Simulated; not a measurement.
The reference is a 9-atom supercell of WSi2 (space group I4/mmm, No. 139; a = 3.212 Å, c = 7.806 Å) at its relaxed geometry.

Level of theory: r2SCAN, spin-orbit coupling left out, earlier PAW set.

For the base:

The pressure is 0.0 GPa.

Now apply this change: a neutral H interstitial (started 1.61 Å from the nearest host atom), atoms relaxed at fixed cell, starting from a slightly rattled geometry.

### Question
Predict the new pressure.

### Answer
The pressure goes from zero to 6.8 GPa.

### Question
Predict the new largest displacement of a host atom from its site in the perfect cell.

### Answer
The largest displacement of a host atom from its site in the perfect cell is 0.14 Å.

### Question
Estimate the effect on the final site of the added atom.

### Answer
The final site of the added atom is 2 W at 1.84 Å (bent).

In so small a cell the defect repeats every few ångströms: this is an ordered compound, not a dilute defect. The final runs are not spin-polarised. The defect cell is not spin-polarised.
